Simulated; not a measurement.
A junction of NaI and KCl (rock salt type) with the (001) plane, the lattice of KCl, plain interfaces has a valence offset of -1.94 eV and a conduction offset of -0.27 eV (KCl less NaI; cell of 6/6 layers).

Plane-wave PAW runs of the program at 420 eV without spin–orbit coupling: superlattices relaxed at PBE give the line-up of the potential, and HSE06 the edges of the strained bulks, on coarser meshes and at the points of PBE's edges. Conduction edges are the lowest valleys, and lattices are PBE's, which mostly lie over measured ones. Materials are held in the type named, stable or not, and perovskites are cubic and untilted by symmetry.

The pair is picked from cases where an offset moves by 0.05 eV or more; larger jumps than 0.2 eV per 1 % of strain, or 0.6 eV, are left out as doubtful line-ups.

**Question.** How do they change on going to the lattice of NaI, all else kept?

**Answer.** The valence offset moves by +0.09 eV to -1.85 eV, and the conduction offset stays within 0.05 eV, at -0.24 eV.
